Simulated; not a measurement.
**The (111) surface of pyrite in its 1x1 cell (cut with top plane 3 S, bottom plane 3 S), relaxed from an ideal cut (the real face may reconstruct), outermost plane spacing 0.73 Å in the ideal cut (one of several cuts of this face), with 6 S a cell over the bulk's ratio, from a spin-polarised start**

The numbers are results of PBE (plane waves to 420 eV, PAW), not measurements.

Model: 54-atom slab, Fe16S38, 13.2 Å thick at the start, 4x4x1 mesh, Fermi-Dirac 0.025 eV, dipole correction, all atoms relaxed; start symmetry kept, larger cells not searched; spin-polarised from one start with parallel moments (other orders not tried), ending with about 7.9 μB a cell, a value that depends on the mesh; orders that need a larger cell were not tried, no spin-orbit, no U. Its gap by band count is narrow, 0.11 eV on this mesh, and the smearing reaches across it.

The ionisation potential (bulk valence edge below the top vacuum level) is 5.98 eV. The energy released by relaxation comes out as 0.77 eV and the cost is around 60 core-minutes (rough).
